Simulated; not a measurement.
A computed series for WSe2: element substitutions

Base system: WSe$_{2}$ in the 2H-MoS2 type structure (space group P6_3/mmc, No. 194; a = 3.300 Å, c = 13.151 Å; layered, stacked along the Cartesian z axis).

Each row replaces one element on all its sites; cell and atoms are relaxed.

Calculations: plane-wave PAW DFT at the r2SCAN+rVV10 level (unnamed code 500 eV), no SOC.

Only one of these keeps a band gap. Which?
A. Se → S
B. W → Te
C. W → Pt

A, Se → S. Computed: W → Pt: zero; Se → S: 1.13 eV; W → Te: zero

Spin-orbit coupling, missing from the scalar runs, can matter with Te and W. No phonon test of stability was made. As relaxed here, PtSe2 and TeSe2 are hypothetical phases, not in the database extracts checked. The final runs are not spin-polarised. PtSe2 changed shape or symmetry markedly on relaxing and may have left the parent's structure type. PtSe2 has a high density of states at the Fermi level and may be magnetic at this level. The zero or small gap of TeSe2 can change with the level of theory.
